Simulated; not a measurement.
Run on SrGa₂ (P6/mmm, 3 atoms in the cell): zone-centre phonon calculation.

Method of the run: LDA (PW92), default PAW files made with PBE (plane waves).

```xyz
3
Lattice="4.3294 0.0000 0.0000 -2.1647 3.7494 0.0000 0.0000 0.0000 4.8245" Properties=species:S:1:pos:R:3 pbc="T T T"
Sr     0.0000     0.0000     0.0000
Ga     0.0000     2.4996     2.4123
Ga     2.1647     1.2498     2.4123
```

Reference input (self-consistent single point, DFT, LDA (PW92), plane waves, default PAW files made with PBE): basis.ecutwfc = 420 eV; kpoints.mp_grid.grid = 9 9 7; hamiltonian.xc = lda; hamiltonian.pseudopotentials = {kind: paw} (the program's default PAW files); scf.occupations.method = fermi_dirac; scf.occupations.width = 0.1 eV. This run's input differs from it in these lines:

```diff
@@ -23,6 +23,4 @@
     width: 0.1 eV
-output:
-  forces: true
-  eigenvalues: true
-  stress: true
+phonons:
+  method: dfpt
```

Output, abridged:

```
SCF iter   1: F=—  HF=-10859.874487 eV  |F-HF|=—  |Δ(HF+E_count)|=         —  Δρ=6.23e-3  dr2=2.51e-2  ethr=1.77e-3  ⟨swp⟩=6.6  Hψ=11567  notcnv=0
all-band conjugate gradients solve this SCF's bands
preconditioner: auto → Kerker (q_TF=auto, 2.397 Å⁻¹)
SCF iter   2: F=—  HF=-10859.870242 eV  |F-HF|=—  |Δ(HF+E_count)|=   4.25e-3  Δρ=3.33e-3  dr2=9.45e-3  ethr=6.97e-5  ⟨swp⟩=1.5  Hψ=3140  notcnv=0
   [... lines left out ...]
SCF iter   8: F=—  HF=-10859.867451 eV  |F-HF|=—  |Δ(HF+E_count)|=   2.07e-6  Δρ=3.77e-6  dr2=2.50e-8  ethr=1.04e-9  ⟨swp⟩=2.0  Hψ=3607  notcnv=0
SCF iter   9: F=—  HF=-10859.867451 eV  |F-HF|=—  |Δ(HF+E_count)|=   6.12e-9  Δρ=1.24e-6  dr2=2.48e-9  ethr=6.93e-11  ⟨swp⟩=2.0  Hψ=3876  notcnv=0
SCF iter  10: F=—  HF=-10859.867451 eV  |F-HF|=—  |Δ(HF+E_count)|=  6.46e-10  Δρ=3.26e-7  dr2=9.03e-11  ethr=6.88e-12  ⟨swp⟩=2.0  Hψ=3937  notcnv=0
SCF iter  11: F=-10859.867451 eV  HF=-10859.867451 eV  |F-HF|=1.82e-12  |Δ(HF+E_count)|=  1.82e-11  Δρ=6.52e-8  dr2=3.60e-12  ethr=1.00e-12  ⟨swp⟩=5.2  Hψ=13132  notcnv=0
SCF 1 converged in 11 iterations: F = -10859.867451 eV  dr2 = 3.60e-12
DFPT response loops at Γ: preconditioner auto → Kerker (q_TF=auto, 2.397 Å⁻¹) (partly filled bands, converged f_vac=0.000) …
Free energy (F): -10859.867451 eV
Internal energy: -10859.826128 eV  (E = F + TS)
E sigma→0 (E₀):  -10859.846790 eV
Entropy (-TS):   -0.041323 eV (-13.774 meV/atom)
Fermi energy:    7.606259 eV
--- Phonons (Γ-DFPT): 4 representative perturbations + reference, on 100 of 567 k-points (Σ response iterations 12) ---
  k mesh reduced under 4 symmetry operations, with k and −k counted as one. Each operation leaves every solved displacement unchanged or reverses it
  ASR residual: 7.738e-5 → 0.000e0 eV/Å²; symmetrization residual: 2.650e-5 eV/Å²
  ASR residual per site (eV/Å²): 7.74e-5 5.75e-5 5.75e-5
  Γ frequencies (cm⁻¹): 0.00 0.00 0.00 70.42 86.70 86.70 107.95 211.38 211.38
  non-analytic LO–TO correction: not included (Born effective charges unavailable; polar crystals: no LO–TO splitting at Γ)
```

The run converged in 11 iterations. 

Summary of the result:
- Free energy E − TS (on the zero of these files) = -10859.8675 eV
- Fermi level (on the code's own zero) = 7.61 eV
- Zone-centre frequencies (cm⁻¹; negative means imaginary) = 0, 0, 0, 70, 87, 87, 108, 211, 211

The starting cell comes from a database of computed structures (which also holds hypothetical and non-ambient phases and stackings), without a prior relaxation at this level. Its lattice was rescaled by up to half a per cent.

Cost on one core of a shared machine: roughly 90 s.

Keys are those of the program.
